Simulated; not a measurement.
Consider the energy change from cell B to cell A (net 3 N added, other atoms rearranged, in a slab cell with four atoms a plane). Reaction: cell B + 3/2 N2 (gas) → cell A. The sign is products less reactants.

Cell A: a slab of Ge (diamond, Fd-3m) cut along (100), 36 atoms, square cell of 8.15 Å (66.4 Å²), symmetry Pmm2 within 0.02 Å, 9.8 Å thick under 16 Å of vacuum, in-plane vectors held at the crystal's; planes from bottom to top: H8 | Ge4 × 6 | N4, its two faces unlike (dipole correction applied); added, foreign or displaced atoms, above the top plane and below the bottom plane: eight times H bound to 1 Ge at 1.54 Å; four times N bound to 1 Ge at 1.71 Å; spin state with PBE: run without spin, k-point mesh 3×3×1.
```
Ge6H2N
1.0
    8.14771     0.00000     0.00000
    0.00000     8.14771     0.00000
    0.00000     0.00000    25.73670
Ge H N
24 8 4
Cartesian
  0.00000  -0.00392   8.93706
  0.00000   4.07778   8.93706
  4.07385  -0.00392   8.93706
  4.07385   4.07778   8.93706
  2.03693  -0.00401  10.33094
  2.03693   4.07786  10.33094
  6.11078  -0.00401  10.33094
  6.11078   4.07786  10.33094
  2.03693   2.03693  11.74331
  2.03693   6.11078  11.75421
  6.11078   2.03693  11.74331
  6.11078   6.11078  11.75421
  0.00000   2.03693  13.17681
  0.00000   6.11078  13.18782
  4.07385   2.03693  13.17681
  4.07385   6.11078  13.18782
  0.00000   0.00432  14.62062
  0.00000   4.06954  14.62062
  4.07385   0.00432  14.62062
  4.07385   4.06954  14.62062
  2.03693   0.00724  16.11737
  2.03693   4.06661  16.11737
  6.11078   0.00724  16.11737
  6.11078   4.06661  16.11737
  0.00000   1.21870   8.00473
  0.00000   6.93401   7.98797
  0.00000   5.28755   7.98797
  0.00000   2.85516   8.00473
  4.07385   1.21870   8.00473
  4.07385   6.93401   7.98797
  4.07385   5.28755   7.98797
  4.07385   2.85516   8.00473
  2.03693  -0.00583  17.82364
  2.03693   4.07969  17.82364
  6.11078  -0.00583  17.82364
  6.11078   4.07969  17.82364
```

Cell B: a slab of Ge (diamond, Fd-3m) cut along (100), 33 atoms, square cell of 8.15 Å (66.4 Å²), symmetry Pm within 0.02 Å, 8.8 Å thick under 17 Å of vacuum, in-plane vectors held at the crystal's; planes from bottom to top: H4 | Ge4H4 | Ge4 × 4 | GeN | Ge3, its two faces unlike (dipole correction applied); added, foreign or displaced atoms, below the bottom plane and within the planes: GeN bound through Ge to 1 Ge at 2.39 Å and, by longer bonds, through N to 2 Ge of the plane below; Ge2 bound through Ge to 2 Ge at 2.49 Å; six times H bound to 1 Ge at 1.55 Å; two times H bound to 1 Ge at 1.56 Å; spin state with PBE: no moments, k-point mesh 3×3×1.
```
CELL_PARAMETERS angstrom
      8.14771     0.00000     0.00000
      0.00000     8.14771     0.00000
      0.00000     0.00000    25.35124
ATOMIC_POSITIONS crystal
  Ge 0.99668 0.97579 0.35639
  Ge 0.99659 0.48386 0.35558
  Ge 0.50332 0.97579 0.35639
  Ge 0.50341 0.48386 0.35558
  Ge 0.25000 0.01908 0.40709
  Ge 0.25000 0.52964 0.40594
  Ge 0.75000 0.02601 0.41046
  Ge 0.75000 0.53492 0.40968
  Ge 0.25000 0.27518 0.45911
  Ge 0.25000 0.77184 0.46582
  Ge 0.75000 0.28085 0.46382
  Ge 0.75000 0.77930 0.46955
  Ge 0.00570 0.26021 0.51583
  Ge 0.00455 0.76727 0.52540
  Ge 0.49430 0.26021 0.51583
  Ge 0.49545 0.76727 0.52540
  Ge 0.01315 0.02844 0.57985
  Ge 0.00871 0.50176 0.57832
  Ge 0.48685 0.02844 0.57985
  Ge 0.49129 0.50176 0.57832
  Ge 0.25000 0.27535 0.63219
  Ge 0.25000 0.56519 0.64690
  Ge 0.75000 0.08871 0.64284
  Ge 0.75000 0.38155 0.61334
  H  0.99125 0.05684 0.30124
  H  0.99073 0.78817 0.34652
  H  0.99238 0.55518 0.29901
  H  0.99155 0.29421 0.34855
  H  0.50875 0.05684 0.30124
  H  0.50927 0.78817 0.34652
  H  0.50762 0.55518 0.29901
  H  0.50845 0.29421 0.34855
  N  0.25000 0.07165 0.60521
```

Reference: an isolated N2 molecule (singlet) in a box of 11 × 11 × 13 Å.

Computed with an electronic-structure code (plane waves, PAW), the program's default PAW set, cutoff 420 eV, 500 eV for r2SCAN. The structures are at rest with PBE, within the held lattices; other levels are single points on them. Neutral cells; Fermi-Dirac smearing of at most 0.05 eV in the solids, energies taken to zero width. The lattices are those relaxed with PBE, so at other levels the solids can be strained, which adds to the spread. Larger cells are relaxed on a coarser mesh till forces fall under 0.03 eV/Å, which some starts already meet. A dispersion term (D3(BJ), or D4 for r2SCAN) was computed beside these levels and is taken off wherever the name lacks it. The PAW files were made for PBE and serve at the other functionals too. Space groups of crystals are read within 0.01 Å. Nuclei at rest; no vibrational terms. No structure search was made; lower ones may exist. Values are for these cell sizes. Cell A has symmetry Pmm2 within 0.02 Å and got no random move, so less symmetric positions, which may lie lower, weren't tried. Cell A was run without spin at both levels, though N bound to a single Ge can carry unpaired electrons; a magnetic state may lie lower and would make the value smaller. Cell B has symmetry Pm within 0.02 Å and got no random move, so less symmetric positions, which may lie lower, weren't tried.

Problem. Predict the value from r2SCAN.

Solution. 12.71 eV, for cell B + 3/2 N2 (gas) → cell A.

Problem. List the value at the remaining levels and say how far they part.

Solution. 
```tsv
Level	value (eV)	less r2SCAN
PBE	12.20	-0.51
```

The levels shown span 0.51 eV, from PBE (12.20) to r2SCAN (12.71).

The program is a code for electronic structure.
